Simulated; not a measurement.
Li$_{2}$O (Fm-3m), PBEsol, rigid bands: N_v = 4.50e20 cm⁻³ at 300 K and a hole conductivity mass of 2.13 mₑ.

Problem. For 1e16 holes per cm³ at 300 K, place the Fermi level, estimate the Seebeck coefficient of a parabolic band with constant τ, and give mobility and conductivity for τ = 10 fs.

Solution. The level lies k_BT ln(N_v/p) = 0.277 eV above the valence-band maximum. S ≈ +(k_B/e)[ln(N_v/p) + 5/2] = 1139 μV/K, against 1132 μV/K from the full bands (mean over directions). μ = eτ/m = 8.26 cm²/(V·s) and σ = peμ = 0.0132 S/cm. τ is assumed, not computed.

Band transport and this doping are assumed; polarons and phonon drag are left out. Spin-orbit coupling is left out.
